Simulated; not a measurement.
```yaml
crystal:
  lattice:
    - [4.24782, 0.00000, 0.00000]
    - [-2.12391, 3.67872, 0.00000]
    - [0.00000, 0.00000, 41.36927]
  atoms:
    - { symbol: Mg, position: [0.00000, 0.00000, 0.99987] }
    - { symbol: Se, position: [0.00000, 0.00000, 0.06261] }
    - { symbol: Mg, position: [0.66667, 0.33333, 0.08298] }
    - { symbol: Se, position: [0.66667, 0.33333, 0.14585] }
    - { symbol: Mg, position: [0.33333, 0.66667, 0.16650] }
    - { symbol: Se, position: [0.33333, 0.66667, 0.22935] }
    - { symbol: Mg, position: [0.00000, 0.00000, 0.25005] }
    - { symbol: Se, position: [0.00000, 0.00000, 0.31278] }
    - { symbol: Mg, position: [0.33333, 0.66667, 0.33320] }
    - { symbol: Se, position: [0.33333, 0.66667, 0.39595] }
    - { symbol: Mg, position: [0.00000, 0.00000, 0.41631] }
    - { symbol: Se, position: [0.00000, 0.00000, 0.47918] }
    - { symbol: Mg, position: [0.66667, 0.33333, 0.49984] }
    - { symbol: Se, position: [0.66667, 0.33333, 0.56269] }
    - { symbol: Mg, position: [0.33333, 0.66667, 0.58339] }
    - { symbol: Se, position: [0.33333, 0.66667, 0.64611] }
    - { symbol: Mg, position: [0.66667, 0.33333, 0.66654] }
    - { symbol: Se, position: [0.66667, 0.33333, 0.72928] }
    - { symbol: Mg, position: [0.33333, 0.66667, 0.74965] }
    - { symbol: Se, position: [0.33333, 0.66667, 0.81251] }
    - { symbol: Mg, position: [0.00000, 0.00000, 0.83317] }
    - { symbol: Se, position: [0.00000, 0.00000, 0.89602] }
    - { symbol: Mg, position: [0.66667, 0.33333, 0.91672] }
    - { symbol: Se, position: [0.66667, 0.33333, 0.97945] }
```

Calculation: PBE (plane waves to 420 eV, PAW). No spin–orbit coupling; PBE gaps are too small against experiment. Its k-point mesh 9×9×1, Fermi–Dirac width 0.01 eV.

Question: Which polytype is this, and how does it compare with the cubic zinc-blende form (not rock salt, MgSe's usual structure)?

Answer: MgSe 12R (hcch), stacking ACBABACBCBAC, hexagonality 50 %, space group R3m (a stacking that need not occur in nature); -2.5 meV/atom against 3C, layer spacing over a = 0.8116 (ideal 0.8165), PBE gap 2.55 eV.
